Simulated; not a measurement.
Structure of molten Si$_{24}$O$_{49}$Na$_{2}$ (periodic cell): The frame is taken from the liquid, at a set temperature of 3500 K (mean kinetic temperature of the stretch 3658 K), run with the CHGNet potential and a short-range wall. O atoms were pushed apart under 1.9 Å during the dynamics, to hinder bonds among them. The volume is set by the preparation, not predicted. It is a model cell: composition and starting density were chosen by hand, and all elements were melted together. The stretch lasted under a few ps.

```yaml
crystal:
  lattice:
    - [10.41437, 0.00000, 0.00000]
    - [0.00000, 10.41437, 0.00000]
    - [0.00000, 0.00000, 10.41437]
  atoms:
    - { symbol: Si, position: [0.36049, 0.09290, 0.64023] }
    - { symbol: Si, position: [0.71127, 0.18485, 0.34795] }
    - { symbol: Si, position: [0.57878, 0.05527, 0.12753] }
    - { symbol: Si, position: [0.15589, 0.93509, 0.90656] }
    - { symbol: Si, position: [0.11182, 0.52335, 0.11762] }
    - { symbol: Si, position: [0.75490, 0.94921, 0.55270] }
    - { symbol: Si, position: [0.54553, 0.60133, 0.64911] }
    - { symbol: Si, position: [0.16441, 0.81686, 0.16371] }
    - { symbol: Si, position: [0.97832, 0.21174, 0.41735] }
    - { symbol: Si, position: [0.06376, 0.22266, 0.68555] }
    - { symbol: Si, position: [0.49713, 0.41625, 0.41005] }
    - { symbol: Si, position: [0.52286, 0.46149, 0.92368] }
    - { symbol: Si, position: [0.94290, 0.92088, 0.32237] }
    - { symbol: Si, position: [0.42141, 0.17755, 0.88836] }
    - { symbol: Si, position: [0.03476, 0.40704, 0.88251] }
    - { symbol: Si, position: [0.00560, 0.85279, 0.57673] }
    - { symbol: Si, position: [0.73533, 0.15669, 0.75352] }
    - { symbol: Si, position: [0.50461, 0.86094, 0.56344] }
    - { symbol: Si, position: [0.10361, 0.57935, 0.54840] }
    - { symbol: Si, position: [0.92655, 0.15129, 0.92750] }
    - { symbol: Si, position: [0.45664, 0.60843, 0.17051] }
    - { symbol: Si, position: [0.21040, 0.40461, 0.36668] }
    - { symbol: Si, position: [0.75163, 0.45473, 0.74749] }
    - { symbol: Si, position: [0.40797, 0.89327, 0.29361] }
    - { symbol: O, position: [0.96652, 0.25559, 0.55673] }
    - { symbol: O, position: [0.89770, 0.45954, 0.79589] }
    - { symbol: O, position: [0.22144, 0.90750, 0.05894] }
    - { symbol: O, position: [0.06925, 0.71557, 0.61509] }
    - { symbol: O, position: [0.12804, 0.28202, 0.38517] }
    - { symbol: O, position: [0.97686, 0.50769, 0.19060] }
    - { symbol: O, position: [0.48675, 0.53280, 0.79260] }
    - { symbol: O, position: [0.12836, 0.50916, 0.95546] }
    - { symbol: O, position: [0.83780, 0.26259, 0.33677] }
    - { symbol: O, position: [0.86642, 0.86345, 0.61045] }
    - { symbol: O, position: [0.91117, 0.08327, 0.31904] }
    - { symbol: O, position: [0.69543, 0.58328, 0.68132] }
    - { symbol: O, position: [0.54200, 0.55333, 0.28484] }
    - { symbol: O, position: [0.41377, 0.34874, 0.92056] }
    - { symbol: O, position: [0.97678, 0.03491, 0.99466] }
    - { symbol: O, position: [0.19731, 0.40907, 0.22271] }
    - { symbol: O, position: [0.68479, 0.07590, 0.47561] }
    - { symbol: O, position: [0.50441, 0.16151, 0.03712] }
    - { symbol: O, position: [0.19006, 0.57862, 0.40943] }
    - { symbol: O, position: [0.18926, 0.15222, 0.64134] }
    - { symbol: O, position: [0.22960, 0.65879, 0.17858] }
    - { symbol: O, position: [0.46661, 0.76368, 0.19704] }
    - { symbol: O, position: [0.81891, 0.88500, 0.41189] }
    - { symbol: O, position: [0.45489, 0.73045, 0.62775] }
    - { symbol: O, position: [0.96850, 0.14307, 0.77599] }
    - { symbol: O, position: [0.29139, 0.06183, 0.85540] }
    - { symbol: O, position: [0.46305, 0.05044, 0.27226] }
    - { symbol: O, position: [0.56315, 0.28520, 0.36370] }
    - { symbol: O, position: [0.43603, 0.52315, 0.04094] }
    - { symbol: O, position: [0.79241, 0.05418, 0.65339] }
    - { symbol: O, position: [0.18217, 0.83244, 0.82718] }
    - { symbol: O, position: [0.51786, 0.52275, 0.52096] }
    - { symbol: O, position: [0.97091, 0.29497, 0.99716] }
    - { symbol: O, position: [0.25281, 0.87353, 0.28647] }
    - { symbol: O, position: [0.99838, 0.87598, 0.18586] }
    - { symbol: O, position: [0.36954, 0.94262, 0.58384] }
    - { symbol: O, position: [0.96733, 0.48628, 0.55156] }
    - { symbol: O, position: [0.67505, 0.14154, 0.18937] }
    - { symbol: O, position: [0.42965, 0.22705, 0.66507] }
    - { symbol: O, position: [0.73004, 0.30266, 0.69583] }
    - { symbol: O, position: [0.55149, 0.10394, 0.80402] }
    - { symbol: O, position: [0.63241, 0.92861, 0.08497] }
    - { symbol: O, position: [0.77072, 0.16082, 0.92720] }
    - { symbol: O, position: [0.07008, 0.88344, 0.43876] }
    - { symbol: O, position: [0.64245, 0.89801, 0.63602] }
    - { symbol: O, position: [0.11398, 0.34963, 0.77018] }
    - { symbol: O, position: [0.34453, 0.37365, 0.45526] }
    - { symbol: O, position: [0.66280, 0.41795, 0.93072] }
    - { symbol: O, position: [0.47609, 0.81750, 0.40865] }
    - { symbol: Na, position: [0.68835, 0.79498, 0.27964] }
    - { symbol: Na, position: [0.38339, 0.34853, 0.12958] }
```

Computed with PBE, scalar-relativistic without spin-orbit coupling (plane waves to 420 eV, PAW). Sampling: the zone centre alone; Fermi-Dirac width 0.1 eV; no spin polarisation.

What static pressure (without the ions' kinetic part) does the frame have on this sampling and cutoff?

-0.06 GPa

What forces act on the atoms?


```tsv
atom	Fx	Fy	Fz
Si1	-3.24	1.85	2.23
Si2	-4.52	-2.27	-1.37
Si3	-5.24	-0.19	-0.56
Si4	-0.11	12.03	10.32
Si5	-0.85	-0.15	3.46
Si6	0.14	3.77	-4.24
Si7	-3.77	-1.07	3.25
Si8	0.48	-0.64	3.84
Si9	-1.16	1.29	-6.68
Si10	0.14	1.50	-1.16
Si11	-0.73	0.50	0.26
Si12	-2.96	-0.96	-2.41
Si13	1.56	2.85	2.12
Si14	3.81	-0.69	0.55
Si15	-5.17	-0.41	2.69
Si16	4.76	-2.85	-0.88
Si17	-3.26	-0.66	3.76
Si18	-1.39	-0.54	-0.48
Si19	-4.94	-2.06	-2.46
Si20	-1.57	4.97	0.74
Si21	-0.85	4.13	0.31
Si22	1.41	2.82	4.83
Si23	1.19	-3.06	3.51
Si24	0.29	1.60	-2.83
O25	0.53	-1.31	4.51
O26	1.20	0.48	1.68
O27	-1.04	1.18	-3.70
O28	0.66	0.45	0.56
O29	-4.33	-4.25	1.46
O30	1.69	1.56	-1.78
O31	0.36	2.49	-3.43
O32	-0.09	0.29	1.85
O33	1.74	4.89	2.38
O34	1.08	-3.08	4.09
O35	4.68	-3.52	1.60
O36	1.71	0.00	-0.21
O37	-1.32	-3.28	0.95
O38	-1.37	-4.95	-1.48
O39	4.74	-5.76	1.00
O40	1.61	1.95	-7.51
O41	-0.84	1.77	-4.48
O42	-3.06	-0.08	-1.68
O43	-0.70	-2.55	2.69
O44	2.58	-2.58	-1.56
O45	-2.93	-0.31	-2.71
O46	-0.54	-0.91	-1.87
O47	-1.01	-1.32	-2.98
O48	1.77	-2.15	1.56
O49	0.49	0.19	-0.18
O50	1.12	1.59	0.25
O51	-0.75	-4.27	-1.11
O52	1.82	0.48	0.54
O53	0.72	3.40	2.77
O54	1.29	4.76	4.98
O55	0.74	-9.59	-8.61
O56	0.91	-0.92	-0.15
O57	1.83	0.91	-3.33
O58	0.13	0.22	0.08
O59	2.17	-2.58	0.22
O60	0.20	3.67	0.98
O61	4.55	2.88	-0.28
O62	5.51	4.58	6.39
O63	-1.15	-0.98	-0.90
O64	-0.37	1.75	-0.21
O65	0.91	0.50	-0.01
O66	0.79	-3.67	-0.56
O67	-0.51	-0.35	-4.40
O68	-2.28	1.41	-0.65
O69	-5.91	-3.45	-0.80
O70	1.27	-1.63	-2.47
O71	0.26	0.95	-3.04
O72	3.71	0.77	-1.76
O73	2.35	1.07	3.25
Na74	-0.75	-0.35	-1.14
Na75	-0.13	-2.09	0.40
```
(forces in eV/Å)
